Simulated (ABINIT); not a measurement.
ABINIT run on CaMg3 (P-6m2, 4 atoms in the cell): self-consistent single point

Method: PBEsol, norm-conserving pseudopotentials (PseudoDojo nc-sr-04 PBEsol standard) (plane waves; ABINIT 10.0.3).

Input:

```
# CaMg3, PseudoDojo nc-sr-04 PBEsol standard
pp_dirpath "./"
pseudos "Ca.upf, Mg.upf"
acell 3*1.0
rprim
         6.4422083961    0.0000000565    0.0000000000
        -3.2211042470    5.5791160992    0.0000000000
         0.0000000000    0.0000000000   20.5615052497
natom 4
ntypat 2
znucl 20 12
typat 1 2 2 2
xcart
         0.0000000000    0.0000000000   10.2807526248
         0.0000000000    0.0000000000    0.0000000000
         3.2211041817    1.8597054041   15.7202988387
         3.2211041817    1.8597054041    4.8412064110
ecut 84 Ry
occopt 7
tsmear 0.00367493
nband 27
kptopt 1
ngkpt 9 9 3
nshiftk 1
shiftk 0 0 0
nstep 100
tolvrs 1.0e-11
prtwf 0
prtden 0
```

Output, abridged:

```
 Symmetries : space group P-6 m 2 (#187); Bravais hP (primitive hexag.)

 -outvars: echo values of preprocessed input variables --------
            acell      1.0000000000E+00  1.0000000000E+00  1.0000000000E+00 Bohr
             ecut      4.20000000E+01 Hartree
              ixc     -116133
         kptrlatt        9    0    0      0    9    0      0    0    3
          kptrlen      5.79798756E+01
            natom           4
            nband          27
            ngfft          40      40     120
             nkpt          24
            nstep         100
             nsym          12
           ntypat           2
           occopt           7
            rprim      6.4422083961E+00  5.6500000000E-08  0.0000000000E+00
                      -3.2211042470E+00  5.5791160992E+00  0.0000000000E+00
                       0.0000000000E+00  0.0000000000E+00  2.0561505250E+01
          spgroup         187
           tolvrs      1.00000000E-11
           tsmear      3.67493000E-03 Hartree
            typat      1  2  2  2
             xred      0.0000000000E+00  0.0000000000E+00  5.0000000000E-01
                       0.0000000000E+00  0.0000000000E+00 -2.4317214908E-12
                       6.6666666667E-01  3.3333333333E-01  7.6455000000E-01
                       6.6666666667E-01  3.3333333333E-01  2.3545000000E-01
            znucl       20.00000   12.00000

== DATASET  1 ==================================================================

 Real(R)+Recip(G) space primitive vectors, cartesian coordinates (Bohr,Bohr^-1):
 R(1)=  6.4422084  0.0000001  0.0000000  G(1)=  0.1552263  0.0896199  0.0000000
 R(2)= -3.2211042  5.5791161  0.0000000  G(2)= -0.0000000  0.1792399  0.0000000
 R(3)=  0.0000000  0.0000000 20.5615052  G(3)=  0.0000000  0.0000000  0.0486346
 Unit cell volume ucvol=  7.3901810E+02 bohr^3
 Angles (23,13,12)=  9.00000000E+01  9.00000000E+01  1.20000000E+02 degrees

 getcut: wavevector=  0.0000  0.0000  0.0000  ngfft=  40  40 120
         ecut(hartree)=     42.000   => boxcut(ratio)=   2.00049

12 -116133 2 -1 1746                          pspcod,pspxc,lmax,lloc,mmax
     nproj     2     2     2

12 -116133 1 -1 1510                          pspcod,pspxc,lmax,lloc,mmax
     nproj     2     2     0

   1.60021608E+03                                ecore*ucvol(ha*bohr**3)

_setup2: Arith. and geom. avg. npw (full set) are    9607.626    9607.609

--- !BeginCycle
solver: {iscf: 7, nstep: 100, nline: 4, wfoptalg: 0, }
tolerances: {tolvrs: 1.00E-11, }
...

     iter   Etot(hartree)      deltaE(h)  residm     vres2
 ETOT  1  -216.14973170370    -2.161E+02 2.593E-01 1.956E+04
 ETOT  2  -216.48141812360    -3.317E-01 1.310E-02 4.483E+03
 ETOT  3  -216.54812694383    -6.671E-02 5.091E-03 9.843E+00
 ETOT  4  -216.54832367035    -1.967E-04 4.526E-03 1.385E-01
 ETOT  5  -216.54832802301    -4.353E-06 3.324E-03 1.184E-01
 ETOT  6  -216.54833004062    -2.018E-06 2.066E-03 1.401E-03
 ETOT  7  -216.54833007135    -3.074E-08 4.019E-04 2.356E-05
 ETOT  8  -216.54833007232    -9.668E-10 4.352E-04 1.455E-06
 ETOT  9  -216.54833007237    -4.954E-11 3.711E-04 1.237E-08
 ETOT 10  -216.54833007237    -2.046E-12 2.098E-04 2.586E-11
 ETOT 11  -216.54833007238    -1.069E-11 2.367E-04 4.482E-11
 ETOT 12  -216.54833007236     1.992E-11 1.157E-04 1.215E-13

 At SCF step   12       vres2   =  1.22E-13 < tolvrs=  1.00E-11 =>converged.

 Cartesian components of stress tensor (hartree/bohr^3)
  sigma(1 1)=  4.24334444E-06  sigma(3 2)=  0.00000000E+00
  sigma(2 2)=  4.24334449E-06  sigma(3 1)=  0.00000000E+00
  sigma(3 3)=  4.59723048E-05  sigma(2 1)=  1.02892993E-14

 ----iterations are completed or convergence reached----

 reduced coordinates (array xred) for    4 atoms
       0.000000000000      0.000000000000      0.499999999998
       0.000000000000      0.000000000000     -0.000000000002
       0.666666666667      0.333333333333      0.764550000000
       0.666666666667      0.333333333333      0.235449999996
 cartesian forces (eV/Angstrom) at end:
    1     -0.00000000000000     0.00000000000000    -0.00000000000000
    2     -0.00000000000000    -0.00000000000000    -0.00000000000000
    3     -0.00000000000000    -0.00000000000000    -0.00159979140103
    4      0.00000000000000     0.00000000000000     0.00159979140103
 frms,max,avg= 6.5311210E-04 1.5997914E-03   0.000E+00  0.000E+00  0.000E+00 e/A
 length scales=  1.000000000000  1.000000000000  1.000000000000 bohr
              =  0.529177208590  0.529177208590  0.529177208590 angstroms
 Fermi (or HOMO) energy (hartree) =   0.14035   Average Vxc (hartree)=  -0.31244
 Eigenvalues (hartree) for nkpt=  24  k points:
 kpt#   1, nband= 27, wtk=  0.00412, kpt=  0.0000  0.0000  0.0000 (reduced coord)
  -2.64464   -2.64343   -2.64343   -1.43044   -1.43006   -1.43006   -1.42903   -1.42903
  -1.42903   -1.42903   -1.42879   -1.42872   -1.37396   -0.67799   -0.67274   -0.67274
  -0.08305   -0.03612   -0.01069    0.10427    0.10836    0.23546    0.24712    0.24712
   0.30599    0.30599    0.33952
      occupation numbers for kpt#   1
   2.00000    2.00000    2.00000    2.00000    2.00000    2.00000    2.00000    2.00000
   2.00000    2.00000    2.00000    2.00000    2.00000    2.00000    2.00000    2.00000
   2.00000    2.00000    2.00000    2.00000    2.00000    0.00000    0.00000    0.00000
   0.00000    0.00000    0.00000
 prteigrs : prtvol=0 or 1, do not print more k-points.

--- !EnergyTerms
comment             : Components of total free energy in Hartree
kinetic             :  1.14773639225974E+02
hartree             :  7.67287390934459E+01
xc                  : -3.05532195954326E+01
Ewald energy        : -1.00832972738701E+02
psp_core            :  2.16532731726004E+00
local_psp           : -2.27727969423241E+02
non_local_psp       : -5.11011753754249E+01
internal            : -2.16547631496119E+02
'-kT*entropy'       : -6.98576244200594E-04
total_energy        : -2.16548330072363E+02
total_energy_eV     : -5.89257973384105E+03
band_energy         : -4.79291931211102E+01
...

-Cartesian components of stress tensor (GPa)         [Pressure= -5.3408E-01 GPa]
- sigma(1 1)=  1.24843483E-01  sigma(3 2)=  0.00000000E+00
- sigma(2 2)=  1.24843484E-01  sigma(3 1)=  0.00000000E+00
- sigma(3 3)=  1.35255167E+00  sigma(2 1)=  3.02721586E-10

 Calculation completed.
```

The run converged in 12 iterations.

The starting cell comes from a database of computed structures (which also holds hypothetical and non-ambient phases and stackings), without a prior relaxation at this level.

Cost on one core of a shared machine: roughly 2 min.
